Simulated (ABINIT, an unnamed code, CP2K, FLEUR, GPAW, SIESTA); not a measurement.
# Code comparison for BaNi2P4 (I4/mmm, 7 atoms in the cell)

Self-consistent single point.

```
CELL_PARAMETERS angstrom
     -3.26569     3.26569     2.88243
      3.26569    -3.26569     2.88243
      3.26569     3.26569    -2.88243
ATOMIC_POSITIONS crystal
  Ba 0.00000 0.00000 0.00000
  Ni 0.25000 0.75000 0.50000
  Ni 0.75000 0.25000 0.50000
  P  0.74285 0.50000 0.24285
  P  0.25715 0.50000 0.75715
  P  0.50000 0.25715 0.75715
  P  0.50000 0.74285 0.24285
```

All programs got the same cell, k-point mesh and kind of occupations (in the unnamed code's words: kpoints.mp_grid.grid = 7 7 7; scf.occupations.method = fermi_dirac; scf.occupations.width = 0.01 Ry); potentials, basis and cutoffs are each program's usual ones.

```tsv
code	model	pressure (GPa)	largest force (eV/Å)	k-points	cutoff
unnamed code	LDA (PW92), PAW files made with PBE	-5.00	0.256	40	30.9 Ry
SIESTA	LDA PW92, numerical atomic orbitals DZP, PseudoDojo LDA standard norm-conserving potentials (rewritten from UPF to PSML)	-3.32	0.644	172	grid 300 Ry
ABINIT	LDA (PW92), PAW (JTH v2.0 LDA PAW)	-6.77	0.211	40	30 Ha
GPAW	LDA (Perdew-Wang 92), GPAW PAW datasets LDA (gpaw-data 1.0.1)	-4.20	0.260	40	800 eV
FLEUR	LDA (Vosko-Wilk-Nusair), all-electron FLAPW (FLEUR), scalar-relativistic valence	–	0.246	40	Kmax 4.2 1/bohr
CP2K	LDA (Pade form), GPW, DZVP-MOLOPT-SR-GTH basis, GTH-PADE potentials (GTH_POTENTIALS)	-4.42	0.238	172	grid 600 Ry
```

A dash marks a value that a program does not give, or that is left out as unsure.

The spread over the programs that give each value: pressure within 3.45 GPa; largest force within 0.433 eV/Å.

The starting cell comes from a database of computed structures (which also holds hypothetical and non-ambient phases and stackings), without a prior relaxation at this level. On the unnamed code's run: Spin polarisation is off, so a magnetic state, if there is one, cannot be reached. In the base run, with a pressure of about -5 GPa the cell is away from its equilibrium volume at this level.

Why do the programs differ, and what cannot be compared?

Differences of this kind can come from the potentials, where these differ, and from what each basis and cutoff leave unconverged. The valence holds different numbers of electrons (unnamed code 66, SIESTA 66, ABINIT 66, GPAW 62, FLEUR 62, CP2K 66). The zero of total energies and Fermi levels follows the potentials and each program's conventions, so they are not compared here. SIESTA and CP2K use small atom-centred bases, whose incompleteness enters pressures, forces and empty levels differently from a plane-wave cutoff. FLEUR treats all electrons, but the usual bases taken here (sphere radii, linearisation, local orbitals, empty states) were not tested for convergence, so the values are no reference for the others. The unnamed code's pressure is given at a fixed set of plane waves, as the other plane-wave codes print theirs; with its correction for the finite basis it is -4.96 GPa. The unnamed code's smearing width was typed in Ry to four decimals, so it matches the others to a few per cent. The programs reduce the same mesh by symmetry to different extents, which changes the work and not the result. In the pressure, SIESTA (by 1.68) and ABINIT (by 1.77) lie more than 1 GPa from the median of the plane-wave programs. In the force vectors, SIESTA (by 0.389) lies more than 0.08 eV/Å from the median of the plane-wave programs.

Left out of this page: Quantum ESPRESSO (stopped by limits of time or memory).

Keys are those of the unnamed code.
